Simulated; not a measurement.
For LiAlO2 (R-3m, No. 166, 4 atoms in the cell; start mp-8001; the layered α phase with octahedral Al, not the tetragonal γ phase), PBE-D3(BJ) (PAW) gives:

equilibrium lattice constant a: 2.799 Å
lattice parameter c: 14.097 Å
cohesive energy: 5.78 eV/atom

Problem. What does r²SCAN (plane waves, PAW) give for the same quantities?

Solution. 
- lattice constant a: 2.796 Å (falls by 0.1 %)
- lattice parameter c: 14.157 Å (rises by 0.4 %)
- cohesive energy: 5.69 eV/atom (falls by 0.09 eV/atom)

Changes are worked out from the printed values.

Unless a cell is named, each level is at its own relaxed cell (PBE-D3(BJ) 7.97, r²SCAN 7.99 Å³/atom).

Caveats: the relaxation could not lower the start's symmetry, so the cell can be a saddle point above a distorted one (PBE-D3(BJ), r²SCAN). The program's density-functional and Hartree–Fock values are scalar-relativistic unless marked +SOC, with PAW data made under PBE.

A start named mp-… is a Materials Project structure, which need not be a measured phase.
